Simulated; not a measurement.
Starting geometry of a relaxation of a model of amorphous Si₂₄O₅₀Ge, as a machine-learned potential (CHGNet) left it. It is a model cell: composition and starting density were chosen by hand, and all elements were melted together.

```
CELL_PARAMETERS angstrom
     10.41850     0.00000     0.00000
      0.00000    10.41850     0.00000
      0.00000     0.00000    10.41850
ATOMIC_POSITIONS crystal
  Si 0.33441 0.36007 0.33569
  Si 0.53708 0.19206 0.43064
  Si 0.74508 0.50708 0.75140
  Si 0.57431 0.66571 0.92285
  Si 0.38543 0.99680 0.56764
  Si 0.49176 0.60865 0.38220
  Si 0.79277 0.30927 0.54985
  Si 0.65242 0.98168 0.67586
  Si 0.24445 0.37864 0.87688
  Si 0.44369 0.77826 0.15769
  Si 0.61592 0.02119 0.13546
  Si 0.17107 0.91316 0.17582
  Si 0.32986 0.26348 0.60248
  Si 0.78597 0.10305 0.26001
  Si 0.98291 0.49913 0.94072
  Si 0.31174 0.66053 0.83023
  Si 0.87875 0.04493 0.51794
  Si 0.73146 0.11590 0.90842
  Si 0.80251 0.84266 0.86697
  Si 0.78311 0.58193 0.47984
  Si 0.07090 0.77125 0.94962
  Si 0.19690 0.21106 0.11463
  Si 0.90497 0.27604 0.06986
  Si 0.27801 0.71449 0.55084
  O  0.08674 0.88742 0.30555
  O  0.07110 0.88233 0.05840
  O  0.26762 0.34201 0.47889
  O  0.22864 0.31457 0.22908
  O  0.29776 0.87009 0.54785
  O  0.49882 0.95935 0.67009
  O  0.84971 0.43692 0.47372
  O  0.95075 0.79488 0.85017
  O  0.62406 0.10400 0.27621
  O  0.89635 0.19074 0.58002
  O  0.72504 0.85610 0.73266
  O  0.46678 0.04761 0.44306
  O  0.61016 0.11546 0.01040
  O  0.25103 0.64657 0.68803
  O  0.29029 0.80961 0.16461
  O  0.45923 0.71628 0.82657
  O  0.87842 0.52600 0.82962
  O  0.62749 0.53327 0.85396
  O  0.31181 0.51977 0.90253
  O  0.08994 0.40549 0.87467
  O  0.41357 0.64713 0.51130
  O  0.22796 0.06137 0.15831
  O  0.64238 0.57060 0.40647
  O  0.72883 0.00055 0.54059
  O  0.48351 0.25820 0.57109
  O  0.29358 0.33006 0.73748
  O  0.04414 0.20809 0.08165
  O  0.49714 0.66471 0.06133
  O  0.45880 0.26799 0.31899
  O  0.82836 0.23380 0.93888
  O  0.97796 0.92435 0.54768
  O  0.74922 0.60967 0.63172
  O  0.28656 0.11125 0.61246
  O  0.67448 0.11087 0.76380
  O  0.04458 0.62719 0.00468
  O  0.91705 0.43037 0.06491
  O  0.87911 0.69454 0.42091
  O  0.27259 0.26778 0.98647
  O  0.14436 0.68989 0.46987
  O  0.81675 0.98612 0.92494
  O  0.82124 0.23955 0.19542
  O  0.89108 0.06700 0.36410
  O  0.50875 0.91484 0.11877
  O  0.73610 0.36406 0.68650
  O  0.68752 0.24417 0.45118
  O  0.76723 0.97879 0.16181
  O  0.70388 0.75236 0.95078
  O  0.49577 0.73979 0.29786
  O  0.21683 0.76872 0.89302
  O  0.39709 0.50301 0.31192
  Ge 0.01869 0.79874 0.43463
```

Calculation: PBE, scalar-relativistic without spin-orbit coupling (plane waves to 420 eV, PAW). Sampling: the zone centre alone; Fermi-Dirac width 0.02 eV; no spin polarisation. The cell may change its shape at fixed volume.

Neighbours within Si-Si 2.60 Å, Si-O 2.10 Å, Si-Ge 2.70 Å, O-O 1.58 Å, O-Ge 2.23 Å, Ge-Ge 2.81 Å count as bonded. Two cations that share two anions don't count as bonded, nor two that share one unless they lie closer than Si-Si 2.38 Å, Si-Ge 2.47 Å, Ge-Ge 2.57 Å.

Problem. What does the relaxation do?

Solution. The energy falls by 11 meV/atom in 15 steps, and the largest force component goes from 0.27 to 0.016 eV/Å. The run converged. Stress components of up to 0.6 GPa stay. Mean coordination at one set of cut-offs (metal atoms count anions alone where O, N, F or Cl are present): Si 4.04 to 4.04, O 2.02 to 2.02, Ge 4.00 to 4.00.

Problem. Which 6 atoms move most, and how (Å, apart from the cell's own change and a common shift)?

Solution. 
| atom | dx | dy | dz |
|---|---|---|---|
| O67 | 0.29 | -0.22 | 0.05 |
| O70 | 0.19 | 0.30 | -0.05 |
| O72 | -0.03 | -0.24 | -0.16 |
| O29 | -0.10 | 0.01 | 0.25 |
| O34 | 0.15 | 0.13 | -0.18 |
| O65 | -0.04 | 0.22 | 0.14 |
